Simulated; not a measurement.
Start of a relaxation of a bare Ti wire along [0001], 13 atoms a period:

```
CELL_PARAMETERS angstrom
     17.00000     0.00000     0.00000
      0.00000    17.00000     0.00000
      0.00000     0.00000     4.65000
ATOMIC_POSITIONS crystal
  Ti 0.32765 0.52488 0.00000
  Ti 0.32765 0.62438 0.50000
  Ti 0.41382 0.37562 0.00000
  Ti 0.41382 0.47512 0.50000
  Ti 0.41382 0.67414 0.00000
  Ti 0.50000 0.32586 0.50000
  Ti 0.50000 0.52488 0.00000
  Ti 0.50000 0.62438 0.50000
  Ti 0.58618 0.37562 0.00000
  Ti 0.58618 0.47512 0.50000
  Ti 0.58618 0.67414 0.00000
  Ti 0.67235 0.52488 0.00000
  Ti 0.67235 0.62438 0.50000
```

The numbers are results of PBE (plane waves to 420 eV, PAW), not measurements. Mesh 1×1×14. No spin polarisation, so a magnetic state wasn't tested. Periodic along z alone, with about 11 Å of vacuum beside it. An idealised model, cut from the bulk lattice. Fermi–Dirac width 0.05 eV. Atoms and the period are free.

Problem. What does it relax into, and how much energy is released?

Solution. The free energy falls by 4.646 eV a period.

```
CELL_PARAMETERS angstrom
     17.00000     0.00000     0.00000
      0.00000    17.00000     0.00000
      0.00000     0.00000     2.87642
ATOMIC_POSITIONS crystal
  Ti 0.23200 0.49511 0.00000
  Ti 0.23198 0.62667 0.50000
  Ti 0.36237 0.38407 0.00000
  Ti 0.36539 0.52125 0.50000
  Ti 0.35970 0.66749 0.00000
  Ti 0.50000 0.33872 0.50000
  Ti 0.50000 0.47520 0.00000
  Ti 0.50000 0.62027 0.50000
  Ti 0.63763 0.38407 0.00000
  Ti 0.63461 0.52125 0.50000
  Ti 0.64030 0.66749 0.00000
  Ti 0.76800 0.49511 0.00000
  Ti 0.76802 0.62667 0.50000
```
